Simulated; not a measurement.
Output of an unnamed-code run (abridged):

```
WARN dft: RAYON_NUM_THREADS=1 ignored (pool sized by the plan → 1); use --threads N
Pseudopotentials: kind: paw
Pseudopotential: Ba, paw, valence charge 10
Pseudopotential: S, paw, valence charge 6
Crystal: 8 atoms, lattice volume = 205.598 Å³
Basis set: ecut = 420 eV, 4003 PW (Γ)
Bands: 36, of which v1, the nominal top of the filled ones, is band 28 counted from 1 (27 counted from 0)
Symmetry: 8 space group operations
Space group: P-421m (ITA 113), of the structure as read, at distance tolerance 5.9e-5 Å
k-points: 24 of 96 (time reversal used)
PAW frozen core: Ba, regenerated for the run's functional, and the local potential with it
PAW frozen core: S, regenerated for the run's functional, and the local potential with it
Initial density: superposition of atomic densities (neutral atoms: chi_scale 0, normalization atom), corrected by the library's trained network
Initial wavefunctions: pseudopotential atomic-orbital guess
Eigensolver: davidson
Functional: x = slater, c = lda
SCF iter   1: F=—  HF=-16785.493717 eV  |F-HF|=—  |Δ(HF+E_count)|=         —  Δρ=5.81e-3  dr2=7.72e-2  ethr=1.77e-3  ⟨swp⟩=9.2  Hψ=4861  notcnv=0
all-band conjugate gradients solve this SCF's bands
preconditioner: auto → Resta (q_TF=auto, 2.197 Å⁻¹)
SCF iter   2: F=—  HF=-16785.476479 eV  |F-HF|=—  |Δ(HF+E_count)|=   1.72e-2  Δρ=3.03e-3  dr2=1.79e-2  ethr=1.38e-4  ⟨swp⟩=2.7  Hψ=1384  notcnv=0  defer=90
SCF iter   3: F=—  HF=-16785.472269 eV  |F-HF|=—  |Δ(HF+E_count)|=   4.21e-3  Δρ=6.22e-4  dr2=9.34e-4  ethr=3.20e-5  ⟨swp⟩=2.9  Hψ=1140  notcnv=0  defer=90
SCF iter   4: F=—  HF=-16785.472163 eV  |F-HF|=—  |Δ(HF+E_count)|=   1.06e-4  Δρ=1.67e-4  dr2=5.30e-5  ethr=1.67e-6  ⟨swp⟩=2.0  Hψ=1120  notcnv=0  defer=90
SCF iter   5: F=—  HF=-16785.472247 eV  |F-HF|=—  |Δ(HF+E_count)|=   8.40e-5  Δρ=3.16e-5  dr2=2.10e-6  ethr=9.46e-8  ⟨swp⟩=2.8  Hψ=1488  notcnv=0  defer=90
SCF iter   6: F=—  HF=-16785.472247 eV  |F-HF|=—  |Δ(HF+E_count)|=   6.80e-7  Δρ=7.43e-6  dr2=1.26e-7  ethr=3.75e-9  ⟨swp⟩=2.6  Hψ=1235  notcnv=0  defer=90
SCF iter   7: F=-16785.472247 eV  HF=-16785.472247 eV  |F-HF|=1.23e-9  |Δ(HF+E_count)|=   4.07e-8  Δρ=1.36e-6  dr2=4.52e-9  ethr=1.79e-10  ⟨swp⟩=11.0  Hψ=3942  notcnv=0
SCF 1 converged in 7 iterations: F = -16785.472247 eV  dr2 = 4.52e-9
SCF converged after 7 iterations
Free energy (F): -16785.472247 eV
Harris-Foulkes:  -16785.472247 eV  (|F-HF|=1.23e-9)
Internal energy: -16785.472247 eV  (E = F + TS)
E sigma→0 (E₀):  -16785.472247 eV
Fermi energy:    7.087299 eV
--- Per-component energies (eV) ---
  E_band       = -123.754011
  E_kinetic    = 977.304754
  E_local      = -1250.811539  (includes V_loc(G=0)·N_el)
  E_nonlocal   = 297.270000
  E_hartree    = 380.161409
  E_xc         = -910.933955
  E_vxc        = -797.694557  (∫ρ·V_xc dr)
  E_paw        = -13527.744828  (= ΣΔE_a)
  E_vpaw       = -110.145591  (= ΣTr[D̂ρ^β])
  E_aug_tail   = 0.000004  (compensation charges beyond the density's cutoff)
  E_ewald      = -2752.202310
  E_core_change = 1.484216  (= ΣΔE_core)
  E_smearing   = -0.000000  (= −TS)
  E_closure    = -0.000000  (closes the sum)
  Σ components = -16785.472247   (vs F -16785.472247, Δ=0.00e0)
--- Forces (eV/Å), atoms counted from 1 ---
  atom   1  Ba    -0.00000000    -0.00000000     0.00000000
  atom   2  Ba    -0.00000000     0.00000000     0.00000000
  atom   3  S      0.08062114    -0.08062114     0.01320846
  atom   4  S     -0.08062114    -0.08062114    -0.01320846
  atom   5  S     -0.08062114     0.08062114     0.01320846
  atom   6  S      0.08062114     0.08062114    -0.01320846
  atom   7  S      0.00000000     0.00000000    -0.04703540
  atom   8  S      0.00000000    -0.00000000     0.04703540
  max |Σ_I F_I| component: 7.98e-17 eV/Å
--- Stress (GPa, compression-positive) ---
       -4.071957       0.000000       0.000000
        0.000000      -4.071957      -0.000000
        0.000000      -0.000000      -4.094529
  P = ⅓ Tr σ = -4.0795 GPa (-40.795 kbar)
  The stress holds the Pulay correction. Without it, at fixed plane waves, as pw.x and ABINIT print it: P = -4.0880 GPa
--- Band table (eV; the first three rows and the last of 24) ---
  k-point 0: bands = ["-20.5977", "-20.5854", "-9.1618", "-8.9202", "-6.9436", "-6.9436", "-5.8218", "-5.8218", "-5.5615", "-5.5379", "-4.9912", "-4.9912", "-3.2181", "-3.1946", "1.0752", "1.0752", "2.3077", "2.4167", "2.8400", "2.8400", "2.9609", [...]
  k-point 1: bands = ["-20.5898", "-20.5781", "-9.1440", "-8.8834", "-6.8369", "-6.8369", "-5.7985", "-5.7985", "-5.7037", "-5.6737", "-5.1108", "-5.1108", "-3.2713", "-3.1619", "1.0000", "1.0000", "1.8205", "2.3373", "2.7786", "2.7786", "3.2476", [...]
  k-point 2: bands = ["-20.5739", "-20.5634", "-9.1108", "-8.8067", "-6.5544", "-6.5544", "-5.9432", "-5.9269", "-5.7535", "-5.7535", "-5.4198", "-5.4198", "-3.3642", "-3.1900", "0.8618", "0.8618", "1.3499", "2.1925", "2.6563", "2.6563", "3.8234", [...]
  k-point 23: bands = ["-20.5608", "-20.5608", "-8.9276", "-8.9276", "-6.7652", "-6.7652", "-5.8189", "-5.8189", "-5.6936", "-5.6936", "-5.3016", "-5.3016", "-3.4739", "-3.4739", "0.7082", "0.7082", "1.8022", "1.8022", "2.7793", "2.7793", "3.9295", [...]
```

The structure:

```
CELL_PARAMETERS angstrom
      6.97282     0.00000     0.00000
      0.00000     6.97282     0.00000
      0.00000     0.00000     4.22866
ATOMIC_POSITIONS crystal
  Ba 0.50000 0.50000 0.00000
  Ba 0.00000 0.00000 0.00000
  S  0.67788 0.82212 0.47519
  S  0.82212 0.32212 0.52481
  S  0.32212 0.17788 0.47519
  S  0.17788 0.67788 0.52481
  S  0.50000 0.00000 0.21151
  S  0.00000 0.50000 0.78849
```

Q: Reconstruct the input of this run.

A: Other spellings and defaults could give the same log, and not every line can be read from it. The input that was run (DFT, LDA (PW92), plane waves, default PAW files made with PBE):

Unnamed-code input:
```yaml
crystal:
  lattice:
    - [6.972816, 0.000000, 0.000000]
    - [0.000000, 6.972816, 0.000000]
    - [0.000000, 0.000000, 4.228658]
  atoms:
    - { symbol: Ba, position: [0.500000, 0.500000, 0.000000] }
    - { symbol: Ba, position: [0.000000, 0.000000, 0.000000] }
    - { symbol: S, position: [0.677880, 0.822120, 0.475190] }
    - { symbol: S, position: [0.822120, 0.322120, 0.524810] }
    - { symbol: S, position: [0.322120, 0.177880, 0.475190] }
    - { symbol: S, position: [0.177880, 0.677880, 0.524810] }
    - { symbol: S, position: [0.500000, 0.000000, 0.211510] }
    - { symbol: S, position: [0.000000, 0.500000, 0.788490] }
basis:
  ecutwfc: 420.0 eV
kpoints:
  mp_grid: { grid: [4, 4, 6] }
hamiltonian:
  xc: lda
  pseudopotentials: { kind: paw }
scf:
  occupations: { method: fermi_dirac, width: 0.01 eV }
output:
  forces: true
  eigenvalues: true
  stress: true
```

The starting cell comes from a database of computed structures (which also holds hypothetical and non-ambient phases and stackings), without a prior relaxation at this level. Its lattice was rescaled by up to half a per cent. With a pressure of about -4 GPa the cell is away from its equilibrium volume at this level. The unnamed code's pressure includes its estimate of the finite-basis (Pulay) stress.

The unnamed code is a program for electronic structure.
